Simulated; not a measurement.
**GaN/ZnO (001) superlattice on GaN, mixed-anion interfaces in a 2x1 pattern (GaN and ZnO held in this type, which need not be the stable form)**

A (001) superlattice of 6 double layers of GaN and 6 of ZnO (both in the zinc blende type), in-plane lattice that of GaN; at each interface one plane holds the two anions half and half, in a 2x1 pattern; the cell holds O12N12Ga12Zn12 (GaN and ZnO held in this type, which need not be the stable form).

Level of theory: PBE (plane waves to 420 eV, PAW). No spin–orbit coupling; PBE gaps are too small against experiment. Its k-point mesh 4×7×1, Fermi–Dirac width 0.01 eV.

```
Quantity                                                                                Value
----------------------------------------------------------------------  ---------------------
period                                                                                27.84 Å
in-plane lattice vector                                                               6.433 Å
strain of bulk ZnO held on this lattice, in plane and along the normal  -1.51 %, then +2.17 %
PBE gap of the superlattice over the mesh and listed points off it                    0.07 eV
```

```xyz
48
Lattice="6.4327 0.0000 0.0000 0.0000 3.2163 0.0000 0.0000 0.0000 27.8446" Properties=species:S:1:pos:R:3 pbc="T T T"
O      1.6082     0.0000    27.9549
N      4.8245     0.0000     0.0828
Ga     1.6082     1.6082     1.2276
Ga     4.8245     1.6082     1.1317
N      0.0041     1.6082     2.3154
N      3.2122     1.6082     2.3154
Ga     0.0011     0.0000     3.4502
Ga     3.2152     0.0000     3.4502
N      1.6082     0.0000     4.5944
N      4.8245     0.0000     4.5824
Ga     1.6082     1.6082     5.7270
Ga     4.8245     1.6082     5.7214
N     -0.0035     1.6082     6.8619
N      3.2199     1.6082     6.8619
Ga    -0.0009     0.0000     7.9979
Ga     3.2172     0.0000     7.9979
N      1.6082     0.0000     9.1285
N      4.8245     0.0000     9.1420
Ga     1.6082     1.6082    10.2662
Ga     4.8245     1.6082    10.2775
N      0.0173     1.6082    11.4091
N      3.1990     1.6082    11.4091
Ga    -0.0668     0.0000    12.5406
Ga     3.2831     0.0000    12.5406
O      1.6082     0.0000    13.6153
N      4.8245     0.0000    13.6654
Zn     1.6082     1.6082    14.9207
Zn     4.8245     1.6082    14.8207
O      0.0122     1.6082    16.0581
O      3.2041     1.6082    16.0581
Zn     0.0009     0.0000    17.2387
Zn     3.2154     0.0000    17.2387
O      1.6082     0.0000    18.4243
O      4.8245     0.0000    18.4114
Zn     1.6082     1.6082    19.6014
Zn     4.8245     1.6082    19.5928
O     -0.0051     1.6082    20.7769
O      3.2215     1.6082    20.7769
Zn    -0.0052     0.0000    21.9557
Zn     3.2216     0.0000    21.9557
O      1.6082     0.0000    23.1230
O      4.8245     0.0000    23.1503
Zn     1.6082     1.6082    24.3003
Zn     4.8245     1.6082    24.3285
O      0.0253     1.6082    25.4984
O      3.1911     1.6082    25.4984
Zn    -0.0988     0.0000    26.6766
Zn     3.3151     0.0000    26.6766
```
